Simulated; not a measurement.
## Element substitutions in Ti2AlN

Consider Ti2AlN (space group P6_3/mmc, No. 194; a = 2.9641 Å, c = 13.5341 Å; a cell from a computed database, its experimental status unchecked).

Each row replaces one element on all its sites; cell and atoms are relaxed.

All numbers come from PBEsol, without spin-orbit coupling.

```json
[
 {"variant": "base", "shortest interatomic distance": "2.062 Å", "c/a ratio": "4.566"},
 {"variant": "N → C", "shortest interatomic distance": "…", "c/a ratio": "…"},
 {"variant": "Al → Sb", "shortest interatomic distance": "2.108 Å", "c/a ratio": "3.925"},
 {"variant": "Al → B", "shortest interatomic distance": "2.077 Å", "c/a ratio": "3.772"}
]
```

Q: Some entries are withheld; estimate them.

A: 
- N → C, shortest interatomic distance: 2.090 Å
- N → C, c/a ratio: 4.490

No phonon test of stability was made. As relaxed here, Ti2SbN and Ti2BN are hypothetical phases, not in the database extracts checked. For Ti2AlC in this form, whether it has been made was not checked. The final runs are not spin-polarised. Ti2BN changed shape or symmetry markedly on relaxing and may have left the parent's structure type.
